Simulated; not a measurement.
Starting geometry of a relaxation of a model of amorphous Ti$_{20}$O$_{38}$, as a relaxation without the moments of this run left it. It is a model cell: composition and starting density were chosen by hand, and all elements were melted together. Formal charges leave 4 electrons over.

```
Ti10O19
1.0
    8.94389     0.10244     0.00920
    0.10244     9.04705     0.03194
    0.00920     0.03194     9.29075
Ti O
20 38
Direct
  0.04701   0.01447   0.88383
  0.28416   0.59390   0.15135
  0.75858   0.27050   0.02715
  0.35915   0.83106   0.92565
  0.78703   0.98037   0.77908
  0.17041   0.49879   0.57612
  0.17047   0.96625   0.27267
  0.97693   0.80249   0.49504
  0.86778   0.48987   0.71742
  0.36985   0.20882   0.01100
  0.99316   0.75404   0.05180
  0.18548   0.28863   0.35899
  0.87123   0.15491   0.51716
  0.62740   0.70829   0.20109
  0.61645   0.96559   0.43141
  0.35004   0.84823   0.60896
  0.56223   0.57534   0.53193
  0.09921   0.40136   0.95268
  0.89366   0.51879   0.26531
  0.47053   0.20878   0.64194
  0.26344   0.79059   0.23996
  0.64760   0.12142   0.70630
  0.68227   0.57200   0.35451
  0.98922   0.63775   0.60680
  0.25031   0.29576   0.54022
  0.04215   0.44700   0.39904
  0.39897   0.99985   0.01089
  0.86188   0.34004   0.59369
  0.47932   0.81708   0.76697
  0.02701   0.12741   0.38498
  0.21535   0.91940   0.78675
  0.29354   0.42064   0.01332
  0.91073   0.82620   0.87983
  0.42786   0.03372   0.52925
  0.69629   0.14863   0.41131
  0.50853   0.77953   0.47551
  0.11703   0.20076   0.96072
  0.32575   0.62210   0.59396
  0.38163   0.22424   0.81318
  0.55873   0.27217   0.05142
  0.81643   0.09207   0.95570
  0.30556   0.45967   0.29399
  0.19091   0.70749   0.97557
  0.47081   0.67685   0.07538
  0.84329   0.34000   0.19438
  0.95865   0.74390   0.31541
  0.27228   0.14565   0.22486
  0.95843   0.06916   0.69748
  0.63883   0.90265   0.24700
  0.79645   0.91368   0.54168
  0.05318   0.94623   0.10310
  0.05173   0.53903   0.11811
  0.79667   0.66234   0.10437
  0.16312   0.88499   0.48825
  0.52574   0.38251   0.55797
  0.85291   0.40768   0.90363
  0.10066   0.44796   0.76001
  0.69680   0.59864   0.67420
```

All values below come from PBE, scalar-relativistic without spin-orbit coupling (plane waves to 420 eV, PAW). Sampling: the zone centre alone; Fermi-Dirac width 0.01 eV; collinear spin, started from moments on atoms (at the end a net moment of 0.0 μB, with unpaired spins of both signs, a broken-symmetry state; no other order was tried). The cell may change its shape at fixed volume.

Bonds are counted up to Ti-Ti 3.12 Å, Ti-O 2.50 Å, O-O 1.58 Å. Two cations that share two anions don't count as bonded, nor two that share one unless they lie closer than Ti-Ti 3.04 Å.

Task: What does the relaxation do?

Result: The energy falls by 1 meV/atom in 9 steps, and the largest force component goes from 0.33 to 0.025 eV/Å. Self-consistency was reached. Stress components of up to 0.5 GPa stay. Mean coordination at one set of cut-offs (metal atoms count anions alone where O, N, F or Cl are present): Ti 5.15 to 5.15, O 2.71 to 2.71.

Task: Which 12 atoms move most, and how (Å, apart from the cell's own change and a common shift)?

Result: 
```json
[
 {"atom": "O38", "dx": "0.02", "dy": "0.02", "dz": "0.02"},
 {"atom": "O32", "dx": "-0.02", "dy": "-0.02", "dz": "0.02"},
 {"atom": "O30", "dx": "0.01", "dy": "0.03", "dz": "0.00"},
 {"atom": "O36", "dx": "0.02", "dy": "0.01", "dz": "0.02"},
 {"atom": "Ti19", "dx": "-0.02", "dy": "-0.02", "dz": "0.00"},
 {"atom": "O57", "dx": "-0.01", "dy": "0.02", "dz": "0.02"},
 {"atom": "O44", "dx": "-0.01", "dy": "-0.01", "dz": "-0.03"},
 {"atom": "O29", "dx": "0.02", "dy": "0.02", "dz": "0.01"},
 {"atom": "O42", "dx": "0.01", "dy": "0.02", "dz": "0.02"},
 {"atom": "Ti9", "dx": "0.02", "dy": "-0.01", "dz": "-0.02"},
 {"atom": "O45", "dx": "0.01", "dy": "-0.02", "dz": "-0.02"},
 {"atom": "O21", "dx": "0.02", "dy": "-0.01", "dz": "0.01"}
]
```
